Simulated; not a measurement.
C (diamond, distorted to R-3m by the stress), r2SCAN, rigid bands: Condition of this run: biaxial stress in (111) of 22 GPa (compression positive) (the target of the relaxation). band gap 4.40 eV, N_c = 5.51e19 cm⁻³ and N_v = 2.24e19 cm⁻³ at 300 K, conductivity masses of 0.388 mₑ (electrons) and 0.433 mₑ (holes). Take k_BT = 0.02585 eV.

### Question
What built-in voltage has an abrupt junction with N_A = 1e17 and N_D = 1e18 cm⁻³, all dopants ionised?

### Answer
V_bi = E_g/e − (k_BT/e) ln(N_c N_v/(N_A N_D)) = 4.40 − 0.02585 × 9.42 = 4.16 V. It follows the computed gap one for one.

### Question
A film of it is 2 nm thick. Estimate the confinement energies in an infinite well.

### Answer
ħ²π²/(2m t²) = 0.376 eV·nm²/(m/mₑ × t²) gives 242 meV for electrons and 217 meV for holes, so the gap would widen to about 4.86 eV. Finite barriers and nonparabolic bands lower this, and with several valleys or bands the heaviest mass along the normal sets the lowest level, not this average.

### Question
What thermal injection velocity √(2k_BT/πm) limits a ballistic channel?

### Answer
8.64e6 cm/s for electrons and 8.18e6 cm/s for holes, a ratio of √(m_h/m_e) = 1.06, for dilute carriers.

Rigid, parabolic bands with the computed gap; masses take one relaxation time for all states. Spin-orbit coupling is left out. Geometry: cell and atoms relaxed with PBEsol.
